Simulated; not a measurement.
Pressure series in Sr2CrOsO6

Take Sr2CrOsO6 (space group R-3, No. 148; a = 5.481 Å, c = 13.324 Å (hexagonal axes); antiferromagnetic (moments cancel)) as the base.

Cell and atoms are relaxed at each pressure.

All numbers come from Kohn–Sham DFT with the PBEsol functional, run with PAW and 420 eV plane waves, no spin-orbit coupling.

Two rows of this table had their results exchanged by mistake.

```json
[
 {"pressure": "pressure −2 GPa", "volume per atom (Å³)": "11.68", "shortest distance (Å)": "1.935", "band gap": "0.19 eV"},
 {"pressure": "pressure −1 GPa", "volume per atom (Å³)": "11.62", "shortest distance (Å)": "1.931", "band gap": "0.18 eV"},
 {"pressure": "pressure 0.3 GPa", "volume per atom (Å³)": "11.54", "shortest distance (Å)": "1.926", "band gap": "0.17 eV"},
 {"pressure": "pressure 0.7 GPa", "volume per atom (Å³)": "11.27", "shortest distance (Å)": "1.907", "band gap": "0.14 eV"},
 {"pressure": "pressure 1.5 GPa", "volume per atom (Å³)": "11.46", "shortest distance (Å)": "1.921", "band gap": "0.16 eV"},
 {"pressure": "pressure 3 GPa", "volume per atom (Å³)": "11.38", "shortest distance (Å)": "1.915", "band gap": "0.15 eV"},
 {"pressure": "pressure 5 GPa", "volume per atom (Å³)": "11.51", "shortest distance (Å)": "1.924", "band gap": "0.17 eV"},
 {"pressure": "pressure 7.5 GPa", "volume per atom (Å³)": "11.14", "shortest distance (Å)": "1.898", "band gap": "0.12 eV"},
 {"pressure": "pressure 10 GPa", "volume per atom (Å³)": "11.02", "shortest distance (Å)": "1.890", "band gap": "0.10 eV"}
]
```

Q: Which two?

A: The rows for pressure 0.7 GPa and pressure 5 GPa: the volume has to fall steadily with pressure, so 11.51 Å³ belongs to pressure 0.7 GPa and 11.27 Å³ to pressure 5 GPa.

The magnetic state is the one reached from the starting moments; the real material's order can differ, and small cells can't hold many antiferromagnetic ones. With Os present, leaving out spin-orbit coupling can change the band edges. Load acts through the strain it causes; cell and atoms are relaxed under it. Stability against distortions was not tested. No other phases were tried under pressure. Seeded moments were not kept for the base. No Hubbard U is applied. A gap here joins edges of opposite spin (a spin-flip gap). The zero or small gap of Sr2CrOsO6 can change with the level of theory.
